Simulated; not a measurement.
# Pressure series in CsPbBr3

Base system: CsPbBr₃ in the cubic perovskite structure (space group Pm-3m, No. 221; a = 5.8721 Å).

Cell and atoms are relaxed at each pressure.

Computed with PBEsol, spin-orbit coupling left out.

```
change            band gap  volume per atom
----------------  --------  ---------------
base               1.43 eV         40.50 Å³
pressure −2 GPa    1.86 eV         45.89 Å³
pressure −1 GPa    1.63 eV         42.69 Å³
pressure 1.8 GPa   1.11 eV         37.74 Å³
pressure 4.2 GPa   0.73 eV         35.21 Å³
pressure 9 GPa     0.11 eV         31.91 Å³
pressure 18 GPa       zero         28.27 Å³
pressure 30 GPa       zero         25.37 Å³
pressure 45 GPa       zero         23.02 Å³
pressure 60 GPa       zero         21.39 Å³
```

The mesh was chosen for an insulator and is coarse for the gapless case. Spin-orbit coupling, missing from the scalar runs, can matter with Pb. Load acts through the strain it causes; cell and atoms are relaxed under it. Whether these cells are dynamically stable was not tested. No other phases were tried under pressure. All final runs are without spin polarisation. Many cubic perovskites are stable only at high temperature; tilts and polar distortions were not tested. This is not the structure that CsPbBr3 has at room temperature and ambient pressure. The zero or small gap of CsPbBr3 under pressure 9 GPa, CsPbBr3 under pressure 18 GPa, CsPbBr3 under pressure 30 GPa and CsPbBr3 under pressure 45 GPa can change with the level of theory.
